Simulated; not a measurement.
Start from YCo$_{2}$ in the cubic Laves (MgCu2 type) structure (space group Fd-3m, No. 227; run as a ferromagnet).

```
YCo2
1.0
    0.00000     3.52587     3.52587
    3.52587     0.00000     3.52587
    3.52587     3.52587     0.00000
Y Co
2 4
Direct
  0.00000   0.00000   0.00000
  0.25000   0.25000   0.25000
  0.62500   0.62500   0.12500
  0.62500   0.12500   0.62500
  0.62500   0.62500   0.62500
  0.12500   0.62500   0.62500
```

Cartesian axes are those of the cell as printed.

Computed with PBEsol (PAW, no spin-orbit coupling).

For the base:

| Quantity | Value |
|---|---|
| Volume per atom | 14.61 Å³ |

Perturbation: uniaxial stress, 1 GPa compression along z, with the cell and atoms free to relax against it.

Task: Predict the new energy relative to the base and volume per atom.

Result: The energy goes up by 0.6 meV/atom; the volume per atom shrinks by 0.035 Å³, from 14.61 Å³ to 14.58 Å³.

Real YCo$_{2}$ is an exchange-enhanced paramagnet without magnetic order, unlike the ferromagnetic state computed here; other magnetic states were not ruled out. Without a gap, meshes like the base's 12×12×12 leave anisotropic stresses uncertain by several tenths of a GPa, and small strain energies with them. Load acts through the strain it causes; cell and atoms are relaxed under it. Beyond what the load breaks, stability against distortions was not tested.
